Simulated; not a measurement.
For L1₂ (Cu3Au-type) Pt3Co, rVV10 (plane waves, PAW) gives:

| Quantity | Result |
|---|---|
| equilibrium lattice constant a | 3.922 Å |
| bulk modulus B0 | 212 GPa |
| cohesive energy | 5.70 eV/atom |
| enthalpy of formation | -0.041 eV/atom |

### Question
What does r²SCAN+rVV10 (plane waves, PAW) give for the same quantities?

### Answer

- lattice constant a: 3.855 Å (decreases by 1.7 %)
- bulk modulus: 254 GPa (rises by 20 %)
- cohesive energy: 5.97 eV/atom (grows by 0.27 eV/atom)
- formation enthalpy: -0.135 eV/atom (moves by -0.094 eV/atom)

Changes are worked out from the printed values.

Unless a cell is named, each level is at its own relaxed cell (rVV10 15.09, r²SCAN+rVV10 14.33 Å³/atom).

Levels without +SOC leave out spin–orbit coupling, which shifts energies and cells of such heavy elements.

Spin-polarised runs: rVV10 (parallel moments), r²SCAN+rVV10 (parallel moments).

The program's density-functional and Hartree–Fock values are scalar-relativistic unless marked +SOC, with PAW data made under PBE.
